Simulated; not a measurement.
GaP under load (space group Imm2), r2SCAN with spin-orbit coupling, rigid bands. Condition of this run: uniaxial stress along [110] of 2 GPa (compression positive) (the target of the relaxation). Band gap 1.71 eV, N_c = 2.59e19 cm⁻³ and N_v = 9.65e18 cm⁻³ at 300 K, conductivity masses along x (a = (-0.02, 2.71, 2.74) Å; b = (2.71, -0.02, 2.74) Å; c = (2.69, 2.69, 0.00) Å) of 0.402 mₑ (electrons) and 0.309 mₑ (holes). Take k_BT = 0.02585 eV.

What built-in voltage has an abrupt junction with N_A = 1e16 and N_D = 1e18 cm⁻³, all dopants ionised?

V_bi = E_g/e − (k_BT/e) ln(N_c N_v/(N_A N_D)) = 1.71 − 0.02585 × 10.13 = 1.45 V, for the computed gap.

A film of it is 3 nm thick, with its normal along x. Estimate the confinement energies in an infinite well.

ħ²π²/(2m t²) = 0.376 eV·nm²/(m/mₑ × t²) gives 104 meV for electrons and 135 meV for holes, so the gap would widen to about 1.95 eV. Finite barriers and nonparabolic bands lower this, and with several valleys or bands the heaviest mass along the normal sets the lowest level, not this average.

What thermal injection velocity √(2k_BT/πm) limits a ballistic channel along x?

8.49e6 cm/s for electrons and 9.68e6 cm/s for holes, a ratio of √(m_h/m_e) = 0.877, for dilute carriers.

Rigid bands with the computed gap; masses take one relaxation time for all states.
